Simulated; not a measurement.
This input is the reference run, MgO in the rock salt structure (space group Fm-3m, No. 225), computed with Kohn–Sham DFT with the PBE functional, run with PAW and 420 eV plane waves, no spin-orbit coupling:

Input:
```yaml
crystal:
  lattice:
    - [0, 2.1268671154, 2.1268671154]
    - [2.1268671154, 0, 2.1268671154]
    - [2.1268671154, 2.1268671154, 0]
  atoms:
    - { symbol: Mg, position: [0, 0, 0] }
    - { symbol: O, position: [0.5, 0.5, 0.5] }
basis: { ecutwfc: 420, ecutrho_ratio: 4, xc_grid: 2, fft_grid_basis: typed }
kpoints: { mp_grid: { grid: [13, 13, 13] } }
hamiltonian:
  xc: pbe
  dispersion: none
  pseudopotentials: { kind: paw }
scf: { occupations: { method: fermi_dirac, width: 0.05 }, convergence: { dr2_threshold: 0.0000000002 } }
output: { forces: true, stress: true }
checkpoint: { write: state.ck, write_every: 1000 }
```

Write the input for this change: biaxial strain −2.00 %, plane normal [001], relaxed out of plane (Cartesian); in-plane vectors clamped, the third vector and the atoms free.


Input:
```yaml
crystal:
  lattice:
    - [2.9476874336, 0, 0]
    - [0, 2.9476874336, 0]
    - [1.4738437168, -1.4738437168, 2.1481357866]
  atoms:
    - { symbol: Mg, position: [0, 0, 0] }
    - { symbol: O, position: [0.5, 0.5, 0] }
basis: { ecutwfc: 420, ecutrho_ratio: 4, xc_grid: 2, fft_grid_basis: typed }
kpoints: { mp_grid: { grid: [13, 13, 13] } }
hamiltonian:
  xc: pbe
  dispersion: none
  pseudopotentials: { kind: paw }
scf: { occupations: { method: fermi_dirac, width: 0.05 } }
relax: { f_tol: 0.005, max_steps: 50, cell: { stress_tol: 0.01, fix: [a, b, gamma] } }
output: { forces: true, stress: true }
checkpoint: { write: state.ck, write_every: 1000 }
```
This is the input that was run; other choices of cell and start would serve too.

No phonon test of stability was made.
